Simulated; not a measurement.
**How far to go with the k-point mesh at a smearing width of 0.05 eV: FePt (P4mm, 2 atoms in the cell)**

```yaml
crystal:
  lattice:
    - [2.73360, 0.00000, 0.00000]
    - [0.00000, 2.73360, 0.00000]
    - [0.00000, 0.00000, 3.72855]
  atoms:
    - { symbol: Fe, position: [0.00000, 0.00000, 0.01341], spin: 3.0 }
    - { symbol: Pt, position: [0.50000, 0.50000, 0.50000] }
```
(The spins are starting values, not results.)

Computed with PBE (plane waves, PAW).

Base settings: basis.ecutwfc = 420 eV; kpoints.mp_grid.grid = 12 12 9; hamiltonian.xc = pbe; hamiltonian.pseudopotentials = {kind: paw} (the program's default PAW files); magnetization.spin_polarized = true; scf.occupations.method = gaussian; scf.occupations.width = 0.1 eV.

In this ladder: scf.occupations.width = 0.05 eV.

The second cell is the first with its lattice scaled by 0.98.

Only quantities that move along the ladder and can be compared are tabulated.

The count of work is k-points × plane waves × bands × iterations; it is no time. Core times come from one kind of shared machine, to one figure; runs under 30 s give none.

The starting cell has typed, rounded lattice constants, without a prior relaxation at this level. Its lattice was rescaled by up to half a per cent. One atom was moved a little off its site on purpose. The magnetic order is the one reached from the typed start; others were not searched systematically. The program's pressure includes its estimate of the finite-basis (Pulay) stress.

Steps (kpoints.mp_grid.grid): 4 4 3; 5 5 4; 6 6 5; 7 7 6; 9 9 7; 11 11 8; 13 13 10; 16 16 12; 19 19 14; 28 28 21.

What is the coarsest kpoints.mp_grid.grid that holds the free energy within 5 meV/atom of the last step, with all finer ones?

9 9 7, at 0.050 of the last step's count of work; the step before is off by 15 meV/atom.

What is the coarsest kpoints.mp_grid.grid that holds the energy of the compressed cell less the first within 2 meV/atom of the last step, with all finer ones?

9 9 7, at 0.050 of the last step's count of work; the step before is off by 3.7 meV/atom.

What is the coarsest kpoints.mp_grid.grid that holds the pressure within 0.05 GPa of the last step, with all finer ones?

16 16 12, at 0.24 of the last step's count of work and about 0.2 of the last step's time; the step before is off by 0.23 GPa.

```csv
kpoints.mp_grid.grid,free energy less the last step's (meV/atom),energy of the compressed cell less the first (meV/atom),pressure (GPa),largest difference of a force vector from the last step's (eV/Å),net moment (μB/atom),count of work / last,core time / last (rough)
4 4 3,-22.05,43.13,1.61,0.054,1.666,0.0099,–
5 5 4,36.88,53.96,3.32,0.001,1.754,0.015,–
6 6 5,-6.05,37.08,0.62,0.006,1.612,0.027,–
7 7 6,14.80,40.01,1.26,0.009,1.610,0.033,–
9 9 7,0.90,43.84,1.77,0.008,1.643,0.050,–
11 11 8,-0.14,42.02,1.55,0.002,1.647,0.087,–
13 13 10,-0.66,42.70,1.42,0.000,1.642,0.14,–
16 16 12,-0.45,44.09,1.63,0.002,1.650,0.24,0.2
19 19 14,0.27,43.69,1.64,0.002,1.654,0.36,0.3
28 28 21,0.00,43.71,1.65,0.000,1.653,1.0,1
```

Keys are those of the program.
